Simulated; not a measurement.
Base system: MoS$_{2}$ in the 2H-MoS2 type structure (space group P6_3/mmc, No. 194; a = 3.1730 Å, c = 12.4366 Å).

Perturbation: the layers are restacked (two layers a cell, second turned by 180° and shifted by [0, 0], start P6_3/mmc, shifts in units of the in-plane vectors) and relaxed. This stacking is 2H itself: the cell and energy are those of the base system, so the gaps below are those of 2H-MoS$_{2}$.

Levels (PAW): r2SCAN+rVV10 (500 eV, no SOC); HSE06 (420 eV, no spin-orbit coupling).

The geometry is relaxed with r2SCAN+rVV10.

```
Item                     Value
---------------------  -------
r2SCAN+rVV10 band gap  1.01 eV
```

With HSE06 at the same geometry, the band gap goes up by 0.46 eV (1.01 eV → 1.47 eV).

The other levels were not relaxed again; they use the same geometry. HSE06 gaps are upper bounds (no full band path). No symmetry-breaking start was tried, so stability is untested.
